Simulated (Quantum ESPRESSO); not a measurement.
A self-consistent single point of Pt (Fm-3m, 1 atom in the cell) with Quantum ESPRESSO

Level of theory: PBEsol, PSlibrary PAW (PBE) pseudopotentials (plane waves; Quantum ESPRESSO 7.5).

Input as run:

```fortran
&control
 calculation = 'scf'
 prefix = 'pt'
 outdir = './tmp/'
 pseudo_dir = './'
 verbosity = 'high'
 tprnfor = .true.
 tstress = .true.
/
&system
 ibrav = 2
 celldm(1) = 7.3855032293
 nat = 1
 ntyp = 1
 ecutwfc = 45
 ecutrho = 450
 occupations = 'smearing'
 smearing = 'gaussian'
 degauss = 0.0073499
 input_dft = 'pbesol'
/
&electrons
 conv_thr = 1e-10
 mixing_beta = 0.7
/
ATOMIC_SPECIES
Pt   195.0840  Pt.pbe-n-kjpaw_psl.1.0.0.UPF
ATOMIC_POSITIONS crystal
Pt    0.0000000000    0.0000000000    0.0000000000
K_POINTS automatic
14 14 14  0 0 0
```

Output, abridged:

```
     file Pt.pbe-n-kjpaw_psl.1.0.0.UPF: wavefunction(s)  6S 5D renormalized
     G-vector sticks info
     --------------------
     sticks:   dense  smooth     PW     G-vecs:    dense   smooth      PW
     Sum         847     349    121                16361     4111     869

     bravais-lattice index     =            2
     lattice parameter (alat)  =       7.3855  a.u.
     unit-cell volume          =     100.7118 (a.u.)^3
     number of atoms/cell      =            1
     number of atomic types    =            1
     number of electrons       =        10.00
     number of Kohn-Sham states=            9
     kinetic-energy cutoff     =      45.0000  Ry
     charge density cutoff     =     450.0000  Ry
     scf convergence threshold =      1.0E-10
     mixing beta               =       0.7000
     number of iterations used =            8  plain     mixing
     Exchange-correlation= PBESOL
                           (   1   4  10   8   0   0   0)

     crystal axes: (cart. coord. in units of alat)
               a(1) = (  -0.500000   0.000000   0.500000 )
               a(2) = (   0.000000   0.500000   0.500000 )
               a(3) = (  -0.500000   0.500000   0.000000 )

     reciprocal axes: (cart. coord. in units 2 pi/alat)
               b(1) = ( -1.000000 -1.000000  1.000000 )
               b(2) = (  1.000000  1.000000  1.000000 )
               b(3) = ( -1.000000  1.000000 -1.000000 )

     ./Pt.pbe-n-kjpaw_psl.1.0.0.UPF
     Pseudo is Projector augmented-wave + core cor, Zval = 10.0
     Shape of augmentation charge: PSQ
     Using radial grid of 1277 points,  6 beta functions with:
     Q(r) pseudized with 0 coefficients

     atomic species   valence    mass     pseudopotential
     Pt               10.00   195.08400     Pt( 1.00)

     48 Sym. Ops., with inversion, found

     point group O_h (m-3m)
     there are 10 classes
   Cartesian axes

     site n.     atom                  positions (alat units)
         1        Pt     tau(   1) = (   0.0000000   0.0000000   0.0000000  )

   Crystallographic axes

     site n.     atom                  positions (cryst. coord.)
         1        Pt     tau(   1) = (  0.0000000  0.0000000  0.0000000  )

     number of k points=   104  Gaussian smearing, width (Ry)=  0.0073
                       cart. coord. in units 2pi/alat
        k(    1) = (   0.0000000   0.0000000   0.0000000), wk =   0.0007289
        k(    2) = (  -0.0714286   0.0714286  -0.0714286), wk =   0.0058309
        k(    3) = (  -0.1428571   0.1428571  -0.1428571), wk =   0.0058309
   [... 101 lines left out ...]

     Dense  grid:    16361 G-vectors     FFT dimensions: (  36,  36,  36)

     Smooth grid:     4111 G-vectors     FFT dimensions: (  24,  24,  24)

     Initial potential from superposition of free atoms

     starting charge       9.9998, renormalised to      10.0000

     Self-consistent Calculation

     iteration #  1     ecut=    45.00 Ry     beta= 0.70
     Davidson diagonalization with overlap

---- Real-time Memory Report at c_bands before calling an iterative solver
            96 MiB given to the printing process from OS
            26 MiB allocation reported by mallinfo(arena+hblkhd)
------------------
     ethr =  1.00E-02,  avg # of iterations =  6.1

     Threshold (ethr) on eigenvalues was too large:
     Diagonalizing with lowered threshold

     Davidson diagonalization with overlap

---- Real-time Memory Report at c_bands before calling an iterative solver
           108 MiB given to the printing process from OS
            30 MiB allocation reported by mallinfo(arena+hblkhd)
------------------
     ethr =  6.24E-04,  avg # of iterations =  2.3

     total energy              =    -737.13754870 Ry
     estimated scf accuracy    <       0.07221136 Ry

     iteration #  2     ecut=    45.00 Ry     beta= 0.70
     Davidson diagonalization with overlap

---- Real-time Memory Report at c_bands before calling an iterative solver
           108 MiB given to the printing process from OS
            30 MiB allocation reported by mallinfo(arena+hblkhd)
------------------
     ethr =  7.22E-04,  avg # of iterations =  2.0

     total energy              =    -737.15861350 Ry
     estimated scf accuracy    <       0.00883712 Ry

     iteration #  3     ecut=    45.00 Ry     beta= 0.70
     Davidson diagonalization with overlap

---- Real-time Memory Report at c_bands before calling an iterative solver
           108 MiB given to the printing process from OS
            30 MiB allocation reported by mallinfo(arena+hblkhd)
------------------
     ethr =  8.84E-05,  avg # of iterations =  3.1

     total energy              =    -737.16062893 Ry
     estimated scf accuracy    <       0.00021539 Ry

   [... 7 blocks of this kind left out ...]

     iteration # 11     ecut=    45.00 Ry     beta= 0.70
     Davidson diagonalization with overlap

---- Real-time Memory Report at c_bands before calling an iterative solver
           110 MiB given to the printing process from OS
            31 MiB allocation reported by mallinfo(arena+hblkhd)
------------------
     ethr =  4.80E-12,  avg # of iterations =  1.0

     total energy              =    -737.16081893 Ry
     estimated scf accuracy    <          1.4E-10 Ry

     iteration # 12     ecut=    45.00 Ry     beta= 0.70
     Davidson diagonalization with overlap

---- Real-time Memory Report at c_bands before calling an iterative solver
           110 MiB given to the printing process from OS
            31 MiB allocation reported by mallinfo(arena+hblkhd)
------------------
     ethr =  1.42E-12,  avg # of iterations =  2.1

     End of self-consistent calculation

          k = 0.0000 0.0000 0.0000 (   531 PWs)   bands (ev):

     7.4026  13.9475  13.9475  13.9475  16.1649  16.1649  33.3851  38.3418
    38.3418

     occupation numbers
     1.0000   1.0000   1.0000   1.0000   1.0000   1.0000   0.0000   0.0000
     0.0000

          k =-0.0714 0.0714-0.0714 (   531 PWs)   bands (ev):

     7.6088  13.8560  14.0306  14.0306  16.1200  16.1200  33.6947  37.1344
    38.6368

     occupation numbers
     1.0000   1.0000   1.0000   1.0000   1.0000   1.0000   0.0000   0.0000
     0.0000

   [... 102 blocks of this kind left out ...]

     the Fermi energy is    17.8092 ev

!    total energy              =    -737.16081893 Ry
     estimated scf accuracy    <          1.1E-13 Ry
     smearing contrib. (-TS)   =      -0.00059419 Ry
     internal energy E=F+TS    =    -737.16022474 Ry

     The total energy is F=E-TS. E is the sum of the following terms:
     one-electron contribution =      19.35556349 Ry
     hartree contribution      =       4.08020708 Ry
     xc contribution           =     -23.76178301 Ry
     ewald contribution        =     -62.07921020 Ry
     one-center paw contrib.   =    -674.75500209 Ry
      -> PAW hartree energy AE =      52.94231752 Ry
      -> PAW hartree energy PS =     -52.93648238 Ry
      -> PAW xc energy AE      =    -698.43688619 Ry
      -> PAW xc energy PS      =      23.67604895 Ry
      -> total E_H with PAW    =       4.08604222 Ry
      -> total E_XC with PAW   =    -698.52262024 Ry

     convergence has been achieved in  12 iterations

     Forces acting on atoms (cartesian axes, Ry/au):

     atom    1 type  1   force =     0.00000000    0.00000000    0.00000000

     Total force =     0.000000     Total SCF correction =     0.000000

          total   stress  (Ry/bohr**3)                   (kbar)     P=       35.45
   0.00024099  -0.00000000   0.00000000           35.45       -0.00        0.00
  -0.00000000   0.00024099   0.00000000           -0.00       35.45        0.00
   0.00000000   0.00000000   0.00024099            0.00        0.00       35.45

   JOB DONE.
```

The run converged in 12 iterations.

The starting cell has typed, rounded lattice constants, without a prior relaxation at this level. Its lattice was rescaled by up to half a per cent. Spin polarisation is off. With a pressure of about 4 GPa the cell is away from its equilibrium volume at this level.
